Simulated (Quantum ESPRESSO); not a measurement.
Several settings converged on a (001) slab of Hf (cut from a parent of space group no. 194; 4 atoms in the cell)

```
Hf
1.0
    3.20595     0.00000     0.00000
   -1.60298     2.77643     0.00000
    0.00000     0.00000    21.61289
Hf
4
Cartesian
  1.60298   0.92548   7.00001
  0.00000   1.85096   9.53760
  1.60298   0.92548  12.07519
  0.00000   1.85096  14.61289
```

Base method: PBE, SSSP 1.1.2 efficiency (PBE) pseudopotentials (plane waves; Quantum ESPRESSO).

Base settings: ecutwfc = 60 Ry; occupations = smearing; smearing = fermi-dirac; degauss = 0.0073499 Ry; potentials = {Hf: Hf-sp.oncvpsp.upf}; K_POINTS = automatic 6 6 1 0 0 0; conv_thr = 1e-11 Ry; mixing_beta = 0.3.

The count of work is k-points × plane waves × bands × iterations; it is no time. 

**The vacuum**

The mesh stays at the base's, so the ladder's end is converged at best in this setting alone.

Only quantities that move along the ladder and can be compared are tabulated.

```tsv
vacuum between outermost atoms (Å)	free energy less the last step's (meV/atom)	largest difference of a force vector from the last step's (eV/Å)
3.0	-413.45	1.210
5.0	-63.58	0.490
7.0	-3.59	0.051
10.0	-0.12	0.002
14.0	-0.05	0.000
30.0	0.00	0.000
```

Smallest vacuum between outermost atoms (Å) that holds the free energy within 2 meV/atom of the last step, with all finer ones: 10.0; the step before is off by 3.6 meV/atom.

Smallest vacuum between outermost atoms (Å) that holds the forces within 0.005 eV/Å of the last step, with all finer ones: 10.0; the step before is off by 0.051 eV/Å.

**The k-point mesh**

Only quantities that move along the ladder and can be compared are tabulated.

```tsv
K_POINTS	free energy less the last step's (meV/atom)	largest difference of a force vector from the last step's (eV/Å)	count of work / last
automatic 2 2 1 0 0 0	-523.25	2.030	0.025
automatic 4 4 1 0 0 0	-14.50	0.163	0.057
automatic 6 6 1 0 0 0	10.08	0.042	0.096
automatic 7 7 1 0 0 0	3.69	0.035	0.11
automatic 10 10 1 0 0 0	0.98	0.014	0.20
automatic 26 26 1 0 0 0	0.00	0.000	1.0
```

Coarsest K_POINTS that holds the free energy within 5 meV/atom of the last step, with all finer ones: automatic 7 7 1 0 0 0, at 0.11 of the last step's count of work; the step before is off by 10 meV/atom.

Coarsest K_POINTS that holds the forces within 0.02 eV/Å: not settled: the last two steps still differ by 0.014 eV/Å, over half the tolerance, so the ladder does not show it.

**The plane-wave cutoff**

The mesh stays at the base's, so the ladder's end is converged at best in this setting alone.

Only quantities that move along the ladder and can be compared are tabulated.

| ecutwfc | free energy less the last step's (meV/atom) | largest difference of a force vector from the last step's (eV/Å) | count of work / last |
|---|---|---|---|
| 30 Ry | 1044.22 | 0.009 | 0.11 |
| 36 Ry | 328.18 | 0.003 | 0.16 |
| 42 Ry | 76.96 | 0.002 | 0.20 |
| 60 Ry | 1.80 | 0.000 | 0.35 |
| 72 Ry | 0.99 | 0.000 | 0.49 |
| 120 Ry | 0.00 | 0.000 | 1.0 |

Coarsest ecutwfc that holds the free energy within 5 meV/atom of the last step, with all finer ones: 60 Ry, at 0.35 of the last step's count of work; the step before is off by 77 meV/atom.

Coarsest ecutwfc that holds the forces within 0.005 eV/Å of the last step, with all finer ones: 36 Ry, at 0.16 of the last step's count of work; the step before is off by 0.009 eV/Å.

On the base run: the starting cell has typed, rounded lattice constants, without a prior relaxation at this level. The slab is cut from that crystal, and its faces are unrelaxed. Its lattice was rescaled by up to half a per cent.

Left out of this page: 1 run of the series outside the window shown, repeating another row's setting, or not comparable.
